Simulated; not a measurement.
## CO on monolayer 1H WS2, one in a 3x3 cell, started at the site 'hollow S-S-S'

Host crystal: monolayer 1H WS2, with a band gap (PBE, scalar-relativistic without spin-orbit coupling).

The numbers are results of PBE with D3(BJ) dispersion (plane waves to 420 eV, PAW), not measurements.

Slab: 29 atoms; k 2x2x1, smearing 0.01 eV, dipole-corrected; 1 atoms held, the rest relaxed; held to the part of the start's symmetry that mesh and held atoms allow; no spin, no spin-orbit, no U. At the end no host atom lies within bonding distance. In D3-corrected PBE it is, or lies within 0.03 eV of, the lowest of the starts that converged.

| Quantity | Result |
|---|---|
| adsorption energy against CO(g) | -0.15 eV |
| change of the step from the bottom to the top vacuum level, against the clean slab | -0.010 eV |
| energy released by relaxation | 1.27 eV |
| height of the binding atom over the mean of the host atoms within 0.3 Å of the top one | 3.033 Å |
| nearest host atoms of the binding atom | S at 3.43 Å, S at 3.43 Å, S at 4.07 Å |
| largest move of a host atom | 0.01 Å |
| note | in the relaxation the adsorbate left its starting site by 0.9 Å |
| cost | roughly 40 core-minutes |

A negative adsorption energy means that the adsorbate is more stable on the surface than in its reference.
